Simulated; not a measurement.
A relaxation of the atoms of a (101) slab of SnSb (cut from a hypothetical zinc-blende parent, space group no. 216, whereas real SnSb has a rocksalt-like structure; 16 atoms in the cell) with the program.

Method: LDA (PW92), default PAW files made with PBE (plane waves).

The change in words: atoms moved at random; relax: default → atoms; relax.f_tol: default → 0.03 eV/Å. Reference geometry:
```yaml
crystal:
  lattice:
    - [6.91845, 0.00000, 0.00000]
    - [0.00000, 9.78417, 0.00000]
    - [0.00000, 0.00000, 23.33810]
  atoms:
    - { symbol: Sn, position: [0.00000, 0.62500, 0.44759] }
    - { symbol: Sn, position: [0.50000, 0.37500, 0.34279] }
    - { symbol: Sn, position: [0.00000, 0.12500, 0.44759] }
    - { symbol: Sn, position: [0.50000, 0.87500, 0.34279] }
    - { symbol: Sn, position: [0.00000, 0.12500, 0.65721] }
    - { symbol: Sn, position: [0.50000, 0.87500, 0.55241] }
    - { symbol: Sn, position: [0.00000, 0.62500, 0.65721] }
    - { symbol: Sn, position: [0.50000, 0.37500, 0.55241] }
    - { symbol: Sb, position: [0.25000, 0.12500, 0.34279] }
    - { symbol: Sb, position: [0.75000, 0.37500, 0.44759] }
    - { symbol: Sb, position: [0.25000, 0.62500, 0.34279] }
    - { symbol: Sb, position: [0.75000, 0.87500, 0.44759] }
    - { symbol: Sb, position: [0.25000, 0.62500, 0.55241] }
    - { symbol: Sb, position: [0.75000, 0.87500, 0.65721] }
    - { symbol: Sb, position: [0.25000, 0.12500, 0.55241] }
    - { symbol: Sb, position: [0.75000, 0.37500, 0.65721] }
```

Reference input (self-consistent single point, DFT, LDA (PW92), plane waves, default PAW files made with PBE): kpoints.mp_grid.grid = 3 3 1; hamiltonian.xc = lda; hamiltonian.pseudopotentials = {kind: paw} (the program's default PAW files); scf.occupations.method = fermi_dirac; scf.occupations.width = 0.1 eV; efield.axis = 3; efield.dipole_correction = true. This run's input differs from it in these lines:

Input:
```diff
@@ -6,18 +6,18 @@
   atoms:
-    - { symbol: Sn, position: [0.00000000, 0.62500000, 0.44759400] }
-    - { symbol: Sn, position: [0.50000000, 0.37500000, 0.34278700] }
-    - { symbol: Sn, position: [0.00000000, 0.12500000, 0.44759400] }
-    - { symbol: Sn, position: [0.50000000, 0.87500000, 0.34278700] }
-    - { symbol: Sn, position: [0.00000000, 0.12500000, 0.65721300] }
-    - { symbol: Sn, position: [0.50000000, 0.87500000, 0.55240600] }
-    - { symbol: Sn, position: [0.00000000, 0.62500000, 0.65721300] }
-    - { symbol: Sn, position: [0.50000000, 0.37500000, 0.55240600] }
-    - { symbol: Sb, position: [0.25000000, 0.12500000, 0.34278700] }
-    - { symbol: Sb, position: [0.75000000, 0.37500000, 0.44759400] }
-    - { symbol: Sb, position: [0.25000000, 0.62500000, 0.34278700] }
-    - { symbol: Sb, position: [0.75000000, 0.87500000, 0.44759400] }
-    - { symbol: Sb, position: [0.25000000, 0.62500000, 0.55240600] }
-    - { symbol: Sb, position: [0.75000000, 0.87500000, 0.65721300] }
-    - { symbol: Sb, position: [0.25000000, 0.12500000, 0.55240600] }
-    - { symbol: Sb, position: [0.75000000, 0.37500000, 0.65721300] }
+    - { symbol: Sn, position: [-0.00368700, 0.62978600, 0.44625900] }
+    - { symbol: Sn, position: [0.50377000, 0.37516300, 0.34388600] }
+    - { symbol: Sn, position: [0.00360300, 0.12930500, 0.44739100] }
+    - { symbol: Sn, position: [0.50359700, 0.87133400, 0.34341200] }
+    - { symbol: Sn, position: [-0.00202800, 0.12202800, 0.65792100] }
+    - { symbol: Sn, position: [0.49939300, 0.87286000, 0.55112500] }
+    - { symbol: Sn, position: [-0.00536800, 0.62311600, 0.65727200] }
+    - { symbol: Sn, position: [0.49613500, 0.37450000, 0.55262300] }
+    - { symbol: Sb, position: [0.25572500, 0.12555300, 0.34152800] }
+    - { symbol: Sb, position: [0.75233000, 0.37801300, 0.44909700] }
+    - { symbol: Sb, position: [0.24866400, 0.62472500, 0.34251300] }
+    - { symbol: Sb, position: [0.74743800, 0.87676500, 0.44759500] }
+    - { symbol: Sb, position: [0.24957800, 0.62472200, 0.55214100] }
+    - { symbol: Sb, position: [0.75342200, 0.87286700, 0.65789600] }
+    - { symbol: Sb, position: [0.24508800, 0.12603500, 0.55146200] }
+    - { symbol: Sb, position: [0.75234100, 0.37322800, 0.65787900] }
 kpoints:
@@ -32,2 +32,4 @@
   occupations: { method: fermi_dirac, width: 0.1 eV }
+relax:
+  f_tol: 0.03
 output:
```

The program printed (abridged):

```
   [... SCF lines of the steps left out ...]
relax step   1: F+E_penalty+E_count = -97715.33776826 eV  Δ(F+E_penalty+E_count) = +0.000e0 eV  max|allowed force component| = 7.216e-1 eV/Å  Δτ_max = 0.0000 Å  (6 SCF iters, dr2 threshold 2.25e-5 eV, accepted)
relax step   2: F+E_penalty+E_count = -97715.84512465 eV  Δ(F+E_penalty+E_count) = -5.074e-1 eV  max|allowed force component| = 1.560e-1 eV/Å  Δτ_max = 0.1947 Å  (5 SCF iters, dr2 threshold 3.25e-5 eV, accepted)
relax step   3: F+E_penalty+E_count = -97715.92293684 eV  Δ(F+E_penalty+E_count) = -7.781e-2 eV  max|allowed force component| = 1.067e-1 eV/Å  Δτ_max = 0.1016 Å  (6 SCF iters, dr2 threshold 1.52e-6 eV, accepted)
relax step   4: F+E_penalty+E_count = -97715.93418136 eV  Δ(F+E_penalty+E_count) = -1.124e-2 eV  max|allowed force component| = 2.773e-2 eV/Å  Δτ_max = 0.0481 Å  (6 SCF iters, accepted)
Free energy (F): -97715.934181 eV
Internal energy: -97715.740082 eV  (E = F + TS)
E sigma→0 (E₀):  -97715.837131 eV
Entropy (-TS):   -0.194100 eV (-12.131 meV/atom)
Fermi energy:    -0.465548 eV
Dipole field:    D = -0.000004 V/Å  (p = -0.000038 e·Å, saw-weighted, corrected)
Work function:   Φ+ = 4.7977 eV   Φ− = 4.7976 eV
Levels:          The Fermi level and band energies are counted from a zero that moves with the ramp; work functions are not
--- Forces (eV/Å), atoms counted from 1 ---
  atom   1  Sn    -0.02124780    -0.00194255    -0.00174278
  atom   2  Sn    -0.02186405    -0.00199755    -0.01202996
  atom   3  Sn    -0.02114503    -0.00017296    -0.00233295
  atom   4  Sn    -0.02194843    -0.00324430    -0.01034597
  atom   5  Sn    -0.02031688     0.00074715     0.00918714
   [... lines left out ...]
    - { symbol: Sb, position: [0.25641530116804, 0.6251037175425426, 0.5498529310576] }
    - { symbol: Sb, position: [0.7496256631283046, 0.8748507005188262, 0.6442791552592242] }
    - { symbol: Sb, position: [0.25636584564015213, 0.12505064906507965, 0.5499467744652554] }
    - { symbol: Sb, position: [0.7497098556337936, 0.374850870047345, 0.6442673212766612] }
```

The run converged. 

Summary of the result:
Free energy E − TS (on the zero of these files): -97715.9342 eV
Largest force (vector length): 0.031 eV/Å
Relaxation steps: 4

The starting cell comes from a database of computed structures (which also holds hypothetical and non-ambient phases and stackings), without a prior relaxation at this level. The slab is cut from that crystal, and its faces start unrelaxed. For this run, on top of that: atoms moved at random.

Cost on one core of a shared machine: roughly 7 min.
